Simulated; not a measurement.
Candidates (primitive cells; geometry: cell and atoms relaxed with PBEsol):
A. CsCdCl3 (Pm-3m), a = 5.2029 Å, b = 5.2029 Å, c = 5.2029 Å, α = 90.00°, β = 90.00°, γ = 90.00°
B. KZnF3 (Pm-3m), a = b = c = 4.052 Å, α = β = γ = 90.00°
C. KMgF$_{3}$ (Pm-3m), a = b = c = 3.991 Å, α = β = γ = 90.00°
D. KTaO$_{3}$ (Pm-3m), a = b = c = 3.985 Å, α = β = γ = 90.00°
E. Ca$_{3}$PN (Pm-3m), a = b = c = 4.663 Å, α = β = γ = 90.00°

Rank these by hole conductivity mass (lowest first), as PBEsol, rigid bands gives it.

E (0.38 mₑ), A (0.79 mₑ), B (1.27 mₑ), D (2.0 mₑ), C (3.8 mₑ)

Masses are for dilute carriers at 300 K, harmonic means over directions unless an axis is named. Spin-orbit coupling is left out.

Formula and space group known from diffraction (Crystallography Open Database), not checked to be the room-temperature form: Ca3PN (Pm-3m), CsCdCl3 (Pm-3m), KMgF3 (Pm-3m), KZnF3 (Pm-3m). CsCdCl3 is ordinarily a hexagonal perovskite; the cubic form is taken here. In KTaO3 spin-orbit coupling mainly splits the Ta 5d conduction band, not the O 2p valence band that holds the holes.
